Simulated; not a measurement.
Base system: HfO2 in the fluorite structure (space group Fm-3m, No. 225).

```
CELL_PARAMETERS angstrom
      0.00000     2.54906     2.54906
      2.54906     0.00000     2.54906
      2.54906     2.54906     0.00000
ATOMIC_POSITIONS crystal
  Hf 0.00000 0.00000 0.00000
  O  0.25000 0.25000 0.25000
  O  0.75000 0.75000 0.75000
```

Cartesian axes are those of the cell as printed.

Calculations: PBE (PAW; 420 eV plane waves; scalar-relativistic without spin-orbit coupling), earlier PAW set.

For the base:

| Quantity | Result |
|---|---|
| Band gap | 3.75 eV |

Modification: the symmetric strain tensor [0.0128 0.0129 -0.0108; 0.0129 -0.0032 0.0038; -0.0108 0.0038 0.0049]; the atoms relax in the strained cell.

Q: What happens to the largest internal atomic displacement?

A: The largest internal atomic displacement comes out as 0.012 Å.

Q: Estimate the effect on the band gap.

A: The band gap drops by 0.122 eV (3.75 eV → 3.62 eV).

Q: Estimate the effect on the stress.

A: The stress (xx, yy, zz, yz, xz, xy; compression positive) comes out as (-6.75, 0.26, -3.31, -0.52, 1.34, -1.59) GPa.

Spin-orbit coupling, missing from the scalar runs, can matter with Hf. Whether these cells are dynamically stable was not tested. This is not the structure that HfO2 has at room temperature and ambient pressure.
